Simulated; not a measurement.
W on the Ta site (epsilon TaN host)

The numbers are results of PBE, PAW (plane waves to 420 eV), not measurements. A supercell of 72 sites (2×2×3 repeats of a cell of 6 atoms) was used; the energies come from a 4×4×4 Γ-centred sampling of its zone. The relaxation kept the symmetry of the starting site. Site at the start: the Ta(1) site. A cell of this size leaves errors of a few tenths of an eV.  Spin–orbit coupling is left out, which matters for these heavy elements. Each state is the lowest found from its start.

| charge | moment (μB) | point group | largest move off a lattice site (Å) |
|---|---|---|---|
| 0 | quenched | D3h | 0.03 |
| 0 | quenched | D3h | 0.03 |

Point groups are those of the whole cell at tolerances of 0.03 and 0.1 Å ("near" where only the looser one holds); none is given for unsettled states.

Starting moments that weren't kept: charge 0 began with 1 μB and ended with 0.0; charge 0 began with 3 μB and ended with 0.0.

Flagged in the runs: a host that isn't quite at rest in this cell.

All states together cost around 4 core-hours (rough).
